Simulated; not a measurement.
An input for the program (PBEsol) and the part of its output that reports the quasi-harmonic study. Lengths are of the primitive cell. The table's rows above 475 K are left out: the expansion climbs steeply there, and above 700 K the run found no equilibrium volume within reach of its cells. The largest errors and differences listed under the table take in the temperatures up to 700 K.

Input:
```yaml
crystal:
  lattice:
    - [0.0, 3.2747832789, 3.2747832789]
    - [3.2747832789, 0.0, 3.2747832789]
    - [3.2747832789, 3.2747832789, 0.0]
  atoms:
    - { symbol: K, position: [0.0, 0.0, 0.0] }
    - { symbol: Br, position: [0.5, 0.5, 0.5] }
kpoints:
  mp_grid: { grid: [9, 9, 9] }
hamiltonian:
  xc: pbesol
  pseudopotentials: { kind: paw }
scf:
  occupations: { method: fixed }
phonons:
  method: dfpt
  qmesh: [3, 3, 3]
  temperatures: { t_max: 1000, t_step: 25 }
  thermal_expansion: {}
checkpoint:
  write: run
```

```
--- Thermal expansion: 14 cells in 4 rounds, 0 GPa ---
  no lower state was reached at cell 4
  without vibrations: a 4.63177, b 4.63177, c 4.63177 Å, V 70.2628 Å³, B 15.38 GPa
  at 0 K: a 4.64526, b 4.64526, c 4.64526 Å, V 70.8788 Å³, B 14.94 GPa
  zero-point expansion: a +0.291, b +0.291, c +0.291, V +0.877 %
      T/K        a/Å        b/Å        c/Å       V/Å³ | expansion of a, b, c, V (1e-6/K)   | that of V in the mean from 25 °C | C_P, C_V (J/mol K of the cell) | B_T, B_S (GPa)
     0.00    4.64526    4.64526    4.64526    70.8788 |    0.00    0.00    0.00    0.00 |  111.12 |     0.000     0.000 |    14.94    14.94
   100.00    4.65468    4.65468    4.65468    71.3107 |   37.66   37.66   37.66  112.97 |  137.46 |    44.291    43.512 |    14.22    14.47
   200.00    4.67469    4.67469    4.67469    72.2343 |   46.85   46.85   46.85  140.54 |  149.15 |    50.479    48.230 |    13.09    13.70
   298.15    4.69773    4.69773    4.69773    73.3075 |   53.39   53.39   53.39  160.18 |       - |    53.190    49.169 |    11.91    12.88
   375.00    4.71810    4.71810    4.71810    74.2655 |   59.49   59.49   59.49  178.47 |  170.06 |    55.269    49.452 |    10.89    12.17
   475.00    4.74876    4.74876    4.74876    75.7228 |   71.05   71.05   71.05  213.16 |  186.31 |    58.831    49.633 |     9.35    11.08
  the static fit leaves 0.001 meV an atom of the energies and, of the stresses, 0.000 GPa of each cell's largest along a strain (root mean squares over the cells), whose Pulay part it has at -0.006 GPa
  vibrations' free energy: its fit leaves 0.0152 meV an atom at the most
  the electrons' free energy at temperature is not in it: every band gap is over 1.03 eV
  free energies summed between the sampled wave vectors
  estimated error of the fitted expansion in any direction: up to 85.686e-6/K, at 700 K (an estimate, not a bound: it was exceeded on models of known expansion)
  by sums over the sampled wave vectors an expansion of the volume parts by up to 188.17e-6/K
  by a static energy of one degree less an expansion of the volume parts by up to 10.41e-6/K
  band gaps on the cells' k-points are 3.913 to 4.413 eV
```

Warnings of the run: thermal_expansion_settings.

Cost: about 60 core-minutes (a rough figure).

No phase change or melting is allowed for: the numbers belong to this structure as given.

The PAW data sets were generated under PBE and serve the other functionals too.

The program is a first-principles code.
